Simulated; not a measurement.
Consider GaP in the zinc blende structure (space group F-43m, No. 216; a = 5.506 Å).

Calculations: PBE (plane waves to 420 eV, PAW, spin-orbit coupling left out).

One change was made to it. Results:

```csv
quantity,base,after
band gap,1.58 eV,zero
shortest interatomic distance,2.384 Å,2.691 Å
density,4.01 g/cm³,5.30 g/cm³
space group,F-43m (No. 216),F-43m (No. 216)
```

Q: Which of these changes matches the shifts?
A) P → B
B) P → Sb
C) P → Mo

A: B, P → Sb. For comparison, the band gap in the other runs: P → Mo gives zero; P → B gives zero.

Spin-orbit coupling is missing from the scalar runs, and it is large for Sb. A substituted structure can be a hypothetical phase: it was relaxed in the symmetry of its start and not tested for stability. No spin polarisation for GaMo. A zero or small gap at this level can be the functional's error rather than a property of the material.

The program is a first-principles code.
